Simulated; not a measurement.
Convergence test for Ba2HfS4 (I4/mmm, 7 atoms in the cell)

```
CELL_PARAMETERS angstrom
     -2.47359     2.47359     7.92650
      2.47359    -2.47359     7.92650
      2.47359     2.47359    -7.92650
ATOMIC_POSITIONS crystal
  Ba 0.35780 0.35780 0.00000
  Ba 0.64220 0.64220 0.00000
  Hf 0.00000 0.00000 0.00000
  S  0.50000 0.00000 0.50000
  S  0.00000 0.50000 0.50000
  S  0.83864 0.83864 0.00000
  S  0.16136 0.16136 0.00000
```

Method: LDA (PW92), default PAW files made with PBE (plane waves).

The starting cell comes from a database of computed structures (which also holds hypothetical and non-ambient phases and stackings), without a prior relaxation at this level. Spin-orbit coupling is off. In the base run, with a pressure of about -4 GPa the cell is away from its equilibrium volume at this level. The program's pressure includes its estimate of the finite-basis (Pulay) stress.

Held fixed: kpoints.mp_grid.grid = 6 6 6; hamiltonian.xc = lda; hamiltonian.pseudopotentials = {kind: paw} (the program's default PAW files); scf.occupations.method = fixed.

ΔF is the free energy per atom less that of the last row (840 eV).

The first pressure column holds the program's estimate of the finite-basis (Pulay) stress, which hides part of the cutoff error; the other is without it.

The series runs over basis.ecutwfc = 170 eV; 210 eV; 250 eV; 295 eV; 335 eV; 380 eV; 420 eV; 485 eV; 545 eV; 630 eV; 735 eV; 840 eV.

Q: From which setting on does the energy stay within 10 meV/atom of the last one?

A: From basis.ecutwfc = 335 eV on; the one before it is off by 36 meV/atom.

| basis.ecutwfc | ΔF (meV/atom) | pressure (GPa) | largest force (eV/Å) | gap on the mesh (eV) | pressure at a fixed set of plane waves (GPa) | plane waves |
|---|---|---|---|---|---|---|
| 170 eV | 3059.1 | -5.34 | 0.400 | 0.636 | -70.45 | 997 |
| 210 eV | 859.4 | -4.10 | 0.108 | 0.723 | -26.28 | 1347 |
| 250 eV | 222.7 | -4.00 | 0.093 | 0.732 | -11.79 | 1729 |
| 295 eV | 36.4 | -3.97 | 0.092 | 0.733 | -5.77 | 2211 |
| 335 eV | 6.0 | -3.98 | 0.093 | 0.733 | -4.32 | 2735 |
| 380 eV | 1.26 | -4.00 | 0.092 | 0.733 | -4.05 | 3273 |
| 420 eV | 0.70 | -4.01 | 0.092 | 0.734 | -4.02 | 3807 |
| 485 eV | 0.40 | -4.01 | 0.092 | 0.734 | -4.02 | 4693 |
| 545 eV | 0.21 | -4.01 | 0.092 | 0.734 | -4.02 | 5615 |
| 630 eV | 0.09 | -4.01 | 0.092 | 0.734 | -4.01 | 6985 |
| 735 eV | 0.04 | -4.01 | 0.092 | 0.734 | -4.01 | 8779 |
| 840 eV | 0.00 | -4.01 | 0.092 | 0.734 | -4.01 | 10769 |

The gap is read on the k-point mesh of the run and can differ from the gap over the whole zone at this level.

Keys are those of the program.
